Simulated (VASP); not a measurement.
## AlN: stress against strain

AlN (wurtzite, P6_3mc, 10.632 Å³/atom and stress up to 0.25 GPa in the relaxed cell, c along z) under a strain ε along a direction in the basal plane (axis x), the other axes held. PBE in VASP (plane waves, PAW), 600 eV, 12×12×6 Γ-centred mesh, Gaussian smearing 0.05 eV; ions are relaxed, or left where forces stay under 0.02 eV/Å, within the symmetry of each cell. Stress is positive for a compressed cell.

Here s stands for strain and y for stress xx.

```
strain (%)  stress xx (GPa)
----------  ---------------
-3.00                     ?
-1.50                  5.54
-1.00                  3.56
-0.50                  1.61
0.00                  -0.25
0.50                  -2.15
1.00                  -3.95
1.50                  -5.71
```

**Question.** Using a straight line, estimate the missing y at s = -3.00 from the other rows, showing the fit.

**Answer.** Means: s 0, y -0.193. About the means, the sum of products is -26.265 and the sum of squares of s is 7.0000; the slope is their ratio. Least squares gives y = -0.193 - 3.7521·s. Residuals (row less fit): 0.105, 0.001, -0.073, -0.057, -0.081, -0.005, 0.111; standard error 0.088 (degrees of freedom: 5). The slope gives the elastic constant C11 = 375 ± 3 GPa (± standard error of the fit, which holds the terms cut off). At the withheld row, y = -0.193 - 3.7521 × (-3.0) = 11.063 GPa. The calculation gives 11.80 GPa, 0.737 GPa above the prediction (4.2 % of the range of y in the table). The row lies outside the fitted rows, so this is an extrapolation. From the scatter of the fitted rows alone, a prediction at this place has a standard error of 0.137 GPa, so the miss is 5.4 times that.

A polynomial of degree 2 through the 12 other runs of the series gives 11.78 there, so most of the miss is curvature that the fit leaves out. Rows are the converged runs of the series near zero and its far end, less any whose ions stayed unrelaxed beside relaxed ones; series whose fitted rows scatter by over a few per cent of the range, as at a crossing or softening among them, aren't shown in this form. Most that stay on the fit to the last digits aren't either.
